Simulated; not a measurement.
Take Ge in the diamond structure (space group Fd-3m, No. 227; a = 5.7001 Å) as the base. Axes: x, y, z lie along the cube axes.

All numbers come from Kohn–Sham DFT with the PBE-D3(BJ) functional, run with PAW and 420 eV plane waves, no SOC.

One change was made to it. Results:

The volume per atom shrinks by 0.72 Å³ to 22.43 Å³; the space group changes from Fd-3m (No. 227) to I4_1/amd (No. 141); the pressure goes from zero to 2.1 GPa; the energy rises by 11 meV/atom.

### Question
Which of these changes matches the shifts? Under biaxial strain the cell relaxes along the plane normal; under uniaxial strain the other cell strains are held at zero.
(A) 8 GPa uniaxial tension along x
(B) biaxial strain −2.41 %, plane normal [001]
(C) biaxial strain −0.29 %, plane normal [111]
(D) uniaxial strain ε_zz = +2.55 %

### Answer
B, biaxial strain −2.41 %, plane normal [001]. For comparison, the energy relative to the base in the other runs: 8 GPa uniaxial tension along x gives +56 meV/atom; uniaxial strain ε_zz = +2.55 % gives +5.0 meV/atom; biaxial strain −0.29 %, plane normal [111] gives +0.2 meV/atom.

Real Ge is a semiconductor, but PBE closes its gap. Without a gap, the k-mesh and 0.05 eV smearing of these runs leave anisotropic stresses uncertain by several tenths of a GPa, and small strain energies with them. Only the symmetry that the load breaks is released, and stability is untested. The base started in C2/m and relaxed to Fd-3m at this level.
